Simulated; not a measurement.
Step 3 of the relaxation of Li interstitial in rock-salt CaO, charge +1: positions (Å) and forces (eV/Å). The numbers are results of PBE, PAW (plane waves to 420 eV), not measurements. 2×2×2 shifted k-points, no spin polarisation. The relaxation began from host sites, with small random moves. Other starts of this defect can end lower.

```
65
Lattice="9.6625 0.0000 0.0000 0.0000 9.6625 0.0000 0.0000 0.0000 9.6625" Properties=species:S:1:pos:R:3:forces:R:3 pbc="T T T"
Ca    -0.1510    -0.1281    -0.1271    0.0250   -0.1026   -0.1944
Ca    -0.1541     2.5451     2.5471    0.0970    0.0986    0.0441
Ca     2.5699    -0.1257     2.5487   -0.1123   -0.0917    0.0777
Ca     2.5484     2.5456    -0.1108    0.0306    0.0770   -0.2288
O      0.0836     0.1120     2.3127   -0.1848   -0.2381    0.1914
O      0.0863     2.3182     0.0730   -0.1259    0.1304   -0.0046
O      2.3047     0.1009     0.0878    0.2562   -0.2063   -0.1005
O      2.3175     2.3266     2.2955    0.1626    0.0935    0.2365
Ca     0.0026     0.0158     4.8101    0.0223   -0.0420    0.1170
Ca     0.0156     2.4046     7.2682   -0.0415    0.0212   -0.1043
Ca     2.4017     0.0125     7.2700   -0.0133    0.0032   -0.1113
Ca     2.4033     2.4022     4.8136   -0.0071    0.0617    0.1101
O     -0.0171    -0.0170     7.2061   -0.0151    0.0204    0.1057
O     -0.0183     2.4360     4.8602    0.0000   -0.0305   -0.0467
O      2.4232    -0.0151     4.8615    0.0259    0.0270   -0.0677
O      2.4385     2.4315     7.2052   -0.0530   -0.0056    0.1289
Ca     0.0144     4.8077     0.0171   -0.0701    0.1654   -0.0902
Ca     0.0029     7.2689     2.3995    0.0403   -0.1269    0.0701
Ca     2.3949     4.8065     2.3991    0.0272    0.1558    0.0911
Ca     2.4070     7.2700     0.0176   -0.0557   -0.1242   -0.0710
O     -0.0219     4.8735     2.4358    0.0162   -0.1216   -0.0444
O     -0.0114     7.2074    -0.0179   -0.0391    0.1366    0.0428
O      2.4343     4.8732    -0.0189   -0.0283   -0.1179    0.0590
O      2.4241     7.2198     2.4365    0.0243    0.0603   -0.0431
Ca    -0.0138     4.8590     4.8660    0.0133   -0.0162   -0.0830
Ca    -0.0147     7.2243     7.2180    0.0265    0.0005    0.0544
Ca     2.4161     4.8553     7.2227    0.0332   -0.0093    0.0363
Ca     2.4176     7.2211     4.8605   -0.0236    0.0186   -0.0427
O      0.0035     4.8135     7.2719    0.0114    0.0268   -0.0726
O      0.0057     7.2719     4.8055   -0.0226   -0.0460    0.0642
O      2.3978     4.8070     4.8084    0.0225    0.0620    0.0496
O      2.3971     7.2689     7.2739    0.0456   -0.0306   -0.0764
Ca     4.8038     0.0189     0.0180    0.2203   -0.0748   -0.1137
Ca     4.8073     2.3983     2.3963    0.2109    0.1232    0.1150
Ca     7.2724     0.0168     2.3983   -0.2509   -0.0737    0.1177
Ca     7.2731     2.4046     0.0188   -0.1985    0.0706   -0.1203
O      4.8727    -0.0211     2.4398   -0.1419    0.0665   -0.0652
O      4.8775     2.4385    -0.0238   -0.1619   -0.0459    0.0930
O      7.1960    -0.0239    -0.0222    0.1640    0.0676    0.0743
O      7.2025     2.4432     2.4465    0.1038   -0.0754   -0.0980
Ca     4.8491    -0.0036     4.8669    0.0627   -0.0265   -0.0525
Ca     4.8581     2.4323     7.2195   -0.0458   -0.0334    0.0834
Ca     7.2201    -0.0087     7.2147   -0.0282    0.0045    0.0670
Ca     7.2179     2.4309     4.8735   -0.0097   -0.0268   -0.1163
O      4.8127     0.0160     7.2763   -0.0144   -0.0313   -0.0872
O      4.8067     2.4058     4.8062    0.0270    0.0086    0.0680
O      7.2589     0.0108     4.8094   -0.0034    0.0104    0.0560
O      7.2709     2.4040     7.2787   -0.0540    0.0290   -0.1114
Ca     4.8594     4.8658    -0.0055   -0.0164   -0.0691   -0.0334
Ca     4.8448     7.2107     2.4261    0.0741    0.0889    0.0209
Ca     7.2159     4.8683     2.4288    0.0128   -0.0753   -0.0038
Ca     7.2247     7.2214    -0.0103   -0.0559    0.0002   -0.0036
O      4.8058     4.8048     2.4094    0.0161    0.0861   -0.0159
O      4.8160     7.2746     0.0179   -0.0280   -0.0667   -0.0211
O      7.2684     4.8102     0.0120   -0.0463    0.0581    0.0098
O      7.2609     7.2739     2.4079   -0.0122   -0.0601   -0.0078
Ca     4.8161     4.8257     4.8247    0.0480    0.0342    0.0431
Ca     4.8120     7.2604     7.2570    0.1139   -0.0716   -0.0397
Ca     7.2459     4.8264     7.2539   -0.0111    0.0595    0.0014
Ca     7.2488     7.2572     4.8217   -0.0707   -0.0376    0.0625
O      4.8306     4.8421     7.2435   -0.0201   -0.0347    0.0181
O      4.8302     7.2445     4.8416   -0.0516    0.0189   -0.0420
O      7.2349     4.8372     4.8366    0.0353   -0.0167   -0.0006
O      7.2344     7.2390     7.2410    0.0521    0.0514    0.0267
Li     1.1987     1.1789     1.2100   -0.0081    0.1925   -0.0220
```

The cell's energy here lies 0.092 eV above the relaxed end, reached after 6 steps.
